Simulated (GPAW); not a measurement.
# σyy against uniaxial strain in zinc-blende BP (space group 216): C12 (GPAW, PBE)

```
CELL_PARAMETERS angstrom
      0.00000     2.27587     2.27587
      2.24173     0.00000     2.27587
      2.24173     2.27587     0.00000
ATOMIC_POSITIONS crystal
  B  0.00000 0.00000 0.00000
  P  0.75000 0.75000 0.75000
```

Method of the run: PBE, GPAW PAW datasets PBE (gpaw-data 1.0.1) (plane waves; GPAW). Settings: mode = pw; ecut = 1040 eV; xc = PBE; kpts = 14 14 14; mesh shift (steps) = 0 0 0; occupations.name = fermi-dirac; occupations.width = 0.01 eV; nbands = -4; convergence.density = 1e-06 e/electron; convergence.energy = 1e-06 eV/electron; convergence.bands = -2; symmetry.symmorphic = false; symmetry.tolerance = 0.0005; maxiter = 120. The cell above is the first row's. The rows stretch one cube axis (x) by the strain ε and hold the other two. Stress is positive in tension. In all rows fractional positions and the k mesh are held.

| ε (%) | σyy (GPa) |
|---|---|
| -1.5 | ? |
| -1.0 | -0.73 |
| -0.5 | -0.33 |
| 0.0 | 0.04 |
| 0.5 | 0.40 |
| 1.0 | 0.74 |
| 1.5 | 1.06 |
| 2.0 | 1.37 |

Task: Using a parabola, estimate the missing σyy at ε = -1.5 from the other rows, showing the fit.

Result: Least squares gives σyy = 0.041 + 0.7338·ε - 0.0352·ε². Residuals (row less fit): -0.002, 0.005, -0.001, 0.001, 0.000, -0.002, 0.002; standard error 0.003 (degrees of freedom: 4). The slope at ε = 0, 0.7338 GPa per cent, gives C12 ≈ 100 × 0.7338 = 73 GPa, for the static lattice. At the withheld row, σyy = 0.041 + 0.7338 × (-1.5) - 0.0352 × (-1.5)² = -1.139 GPa. The calculation gives -1.15 GPa, 0.011 GPa below the prediction (0.4 % of the range of σyy in the table). The row lies outside the fitted rows, so this is an extrapolation. From the scatter of the fitted rows alone, a prediction at this place has a standard error of 0.006 GPa, so the miss is 1.9 times that.

Carrying the step between the two nearest rows on in a straight line would have given -1.13, off by 0.02; series whose last step already gives the withheld value aren't shown. The reference cell has the volume at which an earlier scan in this program and functional put its minimum by a fit. The runs keep the symmetry of the cell, so they don't test it for distortions. The unstrained cell stands at a pressure of -0.04 GPa, and the constants belong to that pressure. By symmetry this strain leaves no force on the atoms; the largest in the rows is 0.000 eV/Å. Cutoffs and mesh are single choices, not tested for convergence of this quantity. Series with a scatter that would blur these digits, or in which a gap closes, are not shown. Strain series were run only where this level's volume lies within 10 % of a first guess from the measured size.
